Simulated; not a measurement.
**Response to strain in WSe2**

Start from WSe2 in the 2H-MoS2 type structure (space group P6_3/mmc, No. 194; a = 3.279 Å, c = 12.786 Å; layered, stacked along the Cartesian z axis). Axes: x lies along a and z along c of the hexagonal cell.

Strains are applied to the cell and any free atomic positions relax.

Level of theory: PBE-D3(BJ) (plane waves to 420 eV, PAW, scalar-relativistic without spin-orbit coupling).

Candidates:
(a) uniaxial strain ε_yy = −4.99 %
(b) isotropic strain +5.52 %
(c) isotropic strain −0.70 %

Notes on the quantities. energy relative to the base: free energy F.

### Question
Order them by energy relative to the base, highest first.

### Answer
(b) isotropic strain +5.52 % (+93 meV/atom), (a) uniaxial strain ε_yy = −4.99 % (+35 meV/atom), (c) isotropic strain −0.70 % (+1.9 meV/atom)

Whether these cells are dynamically stable was not tested.

The program is a quantum-chemistry and plane-wave code.
